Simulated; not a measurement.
**Defect calculation: Cr on the Ta site in epsilon TaN**

Computed with PBE, PAW (plane waves to 420 eV). Set-up: 72-site cell; 4×4×4 Γ-centred k-points; start: the Ta(1) site; no spin–orbit coupling; no Hubbard U; the relaxation kept the symmetry of the starting site; flagged in the runs: a host that isn't quite at rest in this cell.

Neighbours after relaxation, in Å: of the Cr atom: N 1.97, N 1.97, N 1.97, Ta 2.94, Ta 2.94.

```json
[
 {"charge": "0†", "moment (μB)": "1.8", "largest move off a lattice site (Å)": "0.08"}
]
```

† The host is a metal in PBE, so the defect has no charge-transition levels, and its moment needn't be a whole number. Only one starting moment was tried.

Starting moments that weren't kept: charge 0 began with 4 μB and ended with 1.8.

Flagged in the runs: a host that isn't quite at rest in this cell.

All states together cost about 2.3 core-hours (a rough figure).
